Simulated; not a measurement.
What In vacancy does to InSb

Take an 8-atom supercell of InSb in the zinc blende structure (space group F-43m, No. 216; a = 6.519 Å) at its relaxed geometry as the base.

It is then changed as follows: a neutral In vacancy, atoms relaxed at fixed cell, starting from a slightly rattled geometry.

All numbers come from PBEsol (PAW; 420 eV plane waves; spin-orbit coupling left out). Settings: 5×5×5 k-points, 0.05 eV Fermi–Dirac smearing.

```tsv
quantity	base	changed	shift
pressure	0.0 GPa	-2.3 GPa	-2.3 GPa
largest displacement of a host atom from its site in the perfect cell	–	0.87 Å	–
mean distance from the defect site to its nearest host atoms	282 pm	298 pm	+15.2 pm
```

Cost of the whole job for the changed cell (relaxation, final SCF and bands): roughly 15 core-minutes.

The mean distance hides a split: two of the four Sb neighbours move towards the vacancy, while the other two move far away from it and pair up at an Sb–Sb distance of 2.90 Å. In so small a cell the defect repeats every few ångströms: this is an ordered compound, not a dilute defect. The final runs are not spin-polarised. The defect cell is not spin-polarised.
